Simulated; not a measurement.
System: antifluorite Na2O. Method: Hartree–Fock (PAW).

Numerical settings: plane-wave cutoff 460 eV, 8×8×8 k mesh, Fermi–Dirac smearing 0.01 eV, scalar-relativistic PAW data made under PBE.

Properties against volume:

| V (Å³/atom) | P (GPa) | direct gap at Γ (eV) |
|---|---|---|
| 13.010 | 3.56 | 11.712 |
| 13.353 | 1.80 | 11.529 |
| 13.695 | 0.26 | 11.355 |
| 14.105 | -1.34 | 11.157 |
| 14.380 | -2.28 | 11.029 |

A straight line through the gaps at Γ against ln V gives a volume deformation potential dE_g(Γ)/d ln V of -6.8 eV: the gap at Γ widens under compression.

The program is an electronic-structure code.
